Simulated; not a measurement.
System: antifluorite Rb2S. Method: LC-ωPBE (plane waves, PAW).

Numerical settings: plane-wave cutoff 460 eV, 6×6×6 k mesh, Fermi–Dirac smearing 0.01 eV, scalar-relativistic PAW data made under PBE.

Computed points:

```tsv
V (Å³/atom)	E − E_lowest (meV/atom)
36.730	5.86
37.840	0.97
38.663	0.00
39.629	1.37
40.596	5.12
```

Task: Estimate the bulk modulus and its pressure derivative from these points.

Result: V0 = 38.640 Å³/atom, B0 = 18.1 GPa, B′ = 4.5 (fit to the energies at full precision).

Static lattice: no zero-point or thermal effects.
